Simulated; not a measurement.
System: AlCl3 (C2/m, No. 12). Method: PBE (plane waves, PAW).

Numerical settings: plane-wave cutoff 520 eV, scalar-relativistic PAW data made under PBE.

Computed at the level's own relaxed cell.

Problem. Estimate the equilibrium volume per atom that the calculation returns.

Solution. 
* **equilibrium volume per atom**: 26.80 Å³/atom

Note: for a layered or molecular solid the relaxed cell lies over 5 % above the published volume, where the minimum can be shallow; the cell comes from a level without a dispersion term, which matters for the spacing of layers, chains or molecules; the volume lies 21 % above that of the published cell.
